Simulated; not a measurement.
A computed series for Pb: thickness series

Base system: Pb in the fcc (Cu type) structure (space group Fm-3m, No. 225; a = 5.034 Å). Axes: x, y, z lie along the cube axes.

Free-standing slabs (1 atom(s) a layer) normal to [111] with 15 Å of vacuum; in-plane cell held at bulk.

Level of theory: PBE/PAW, no spin-orbit coupling, earlier PAW set.

Notes on the quantities. excess energy per area of both faces: slab less bulk energy over the cell's area: twice a surface energy; uncertain by up to 0.1 J/m²; layer's space group: with vacuum.

| change | excess energy per area of both faces | layer's space group | shortest interatomic distance | thickness between the outermost nuclei |
|---|---|---|---|---|
| base | – | – | 3.560 Å | – |
| 1 layer | – | P6/mmm (No. 191) | 3.560 Å | – |
| 2 layers | 0.41 J/m² | P-3m1 (No. 164) | 3.339 Å | 2.63 Å |
| 3 layers | 0.65 J/m² | P-3m1 (No. 164) | 3.457 Å | 5.56 Å |
| 4 layers | 0.49 J/m² | P-3m1 (No. 164) | 3.464 Å | 8.54 Å |
| 5 layers | 0.6 J/m² | P-3m1 (No. 164) | 3.410 Å | 11.29 Å |
| 6 layers | 0.5 J/m² | P-3m1 (No. 164) | 3.446 Å | 14.41 Å |
| 7 layers | 0.5 J/m² | P-3m1 (No. 164) | 3.409 Å | 17.10 Å |

The excess energy carries the mismatch between the slab's and the bulk's meshes. No phonon test of stability was made.
